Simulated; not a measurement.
Consider a (111) superlattice of 4 double layers of ZnSe and 5 of CdS (both in the zinc blende type), in-plane lattice that of ZnSe; the cell holds Zn4Se4Cd5S5 (CdS held in this type, which need not be the stable form). Offsets are the edge of CdS less that of ZnSe. Slopes are taken along the normal, in the direction that leads from cation to anion along the bonds parallel to it.

Methods: PBE (plane waves to 420 eV, PAW); HSE06 (plane waves to 420 eV, PAW). Geometries and values that name no level are of the first. Scalar-relativistic, without spin–orbit coupling; PBE gaps are too small against experiment. Its k-point mesh 9×9×1, Fermi–Dirac width 0.01 eV. HSE06 ran on meshes of its own (6×6×2); its edges and gaps are taken over the mesh and over extra points off it, mostly where PBE has its edges.

**Question.** Predict its period, gap and band alignment.

**Answer.** The period is 30.85 Å, the in-plane lattice vector is 4.054 Å and the strain of bulk CdS held on this lattice, in plane and along the normal is -3.27 %, then +2.77 %. The PBE gap of the superlattice over the mesh and listed points off it comes out as 0.55 eV and the slope of the mean potential energy in ZnSe comes out as +1.1 MV/cm × e. The slope of the mean potential energy in CdS is -0.7 MV/cm × e. The valence offset, CdS less ZnSe (PBE) is -0.28 eV and the valence offset, CdS less ZnSe (HSE06 edges on the PBE line-up) is -0.29 eV.
